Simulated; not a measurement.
Consider the strain energy of SrO, cell A over cell B. The value is E(A) − E(B), in meV per atom.

A: SrO (rock salt, Fm-3m), 2 atoms in the cell, strained: lattice held at the given values, k-point mesh 9×9×9 on the run's own vectors.
```yaml
crystal:
  lattice:
    - [3.94621, 0.00000, 0.00000]
    - [1.97310, 3.41752, 0.00000]
    - [1.97310, 1.13917, 3.22206]
  atoms:
    - { symbol: Sr, position: [0.50000, 0.50000, 0.50000] }
    - { symbol: O, position: [0.00000, 0.00000, 0.00000] }
```

B: SrO (rock salt, Fm-3m), 2 atoms in the cell, k-point mesh 12×12×12 on the run's own vectors.
```
SrO
1.0
    0.00000     2.59745     2.59745
    2.59745     0.00000     2.59745
    2.59745     2.59745     0.00000
Sr O
1 1
Direct
  0.50000   0.50000   0.50000
  0.00000   0.00000   0.00000
```

Computed with an electronic-structure code (plane waves, PAW), the program's default PAW set, cutoff 420 eV, 500 eV for r2SCAN. The structures are at rest with PBE, within the held lattices; other levels are single points on them. HSE06 runs on coarser k-point meshes, mended by the PBE difference between the two meshes. Neutral cells; Fermi-Dirac smearing of at most 0.05 eV in the solids, energies taken to zero width. The lattices are those relaxed with PBE or held as stated, so at other levels the solids can be strained, which adds to the spread. A dispersion term (D3(BJ), or D4 for r2SCAN) was computed beside these levels and is taken off wherever the name lacks it. Nuclei at rest; no vibrational terms. No phonons were computed, so the higher form may be unstable once its symmetry is let go.

### Question
Predict the value from PBE.

### Answer
179 meV/atom for A less B, so SrO (rock salt, Fm-3m) (B) lies lower.

### Question
List the value at the remaining levels and say how far they part.

### Answer
| Functional | value (meV/atom) | less PBE |
|---|---|---|
| r2SCAN | 228 | 49 |
| HSE06 | 230 | 51 |

The levels span 51 meV/atom, from PBE (179) to HSE06 (230).

The program is an electronic-structure code.
